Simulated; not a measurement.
Start of a relaxation of (GaN)4/(ZnO)2 wurtzite (11-20) superlattice on GaN:

```xyz
24
Lattice="5.5739 0.0000 0.0000 0.0000 5.2437 0.0000 0.0000 0.0000 9.7640" Properties=species:S:1:pos:R:3 pbc="T T T"
Ga     0.0000     0.0000     0.0000
N      0.0000     1.9716     0.0000
Ga     3.7159     2.6219     0.0000
N      3.7159     4.5935     0.0000
Ga     2.7870     0.0000     1.6091
N      2.7870     1.9716     1.6091
Ga     0.9290     2.6219     1.6091
N      0.9290     4.5935     1.6091
Ga     0.0000     0.0000     3.2181
N      0.0000     1.9716     3.2181
Ga     3.7159     2.6219     3.2181
N      3.7159     4.5935     3.2181
Ga     2.7870     0.0000     4.8272
N      2.7870     1.9716     4.8272
Ga     0.9290     2.6219     4.8272
N      0.9290     4.5935     4.8272
Zn     0.0000     0.0000     6.4637
O      0.0000     1.9716     6.4637
Zn     3.7159     2.6219     6.4637
O      3.7159     4.5935     6.4637
Zn     2.7870     0.0000     8.1275
O      2.7870     1.9716     8.1275
Zn     0.9290     2.6219     8.1275
O      0.9290     4.5935     8.1275
```

Calculation: PBE (plane waves to 420 eV, PAW). Spin–orbit coupling is left out. Its k-point mesh 4×5×3, Fermi–Dirac width 0.01 eV.

Held fixed: cell quantities a, b, angles; free forces relaxed under 0.02 eV/Å.

What does it relax into, and how much energy is released?

The energy falls by 0.338 eV, and the end has space group Pca2_1, which the start had and the run cannot lower.

```xyz
24
Lattice="5.5739 0.0000 0.0000 0.0000 5.2437 0.0000 0.0000 0.0000 9.7571" Properties=species:S:1:pos:R:3 pbc="T T T"
Ga    -0.0270     0.0057     0.0343
N     -0.0198     1.9433     0.0214
Ga     3.7429     2.6276     0.0343
N      3.7357     4.5651     0.0214
Ga     2.7940    -0.0261     1.6043
N      2.7758     1.9478     1.5972
Ga     0.9220     2.5958     1.6043
N      0.9401     4.5697     1.5972
Ga     0.0070    -0.0261     3.2195
N     -0.0112     1.9478     3.2266
Ga     3.7089     2.5958     3.2195
N      3.7271     4.5697     3.2266
Ga     2.7600     0.0057     4.7895
N      2.7671     1.9433     4.8024
Ga     0.9559     2.6276     4.7895
N      0.9488     4.5651     4.8024
Zn     0.0276    -0.0043     6.4148
O      0.0682     2.0485     6.4207
Zn     3.6884     2.6176     6.4148
O      3.6477     4.6704     6.4207
Zn     2.8145    -0.0043     8.1661
O      2.8551     2.0485     8.1602
Zn     0.9014     2.6176     8.1661
O      0.8608     4.6704     8.1602
```
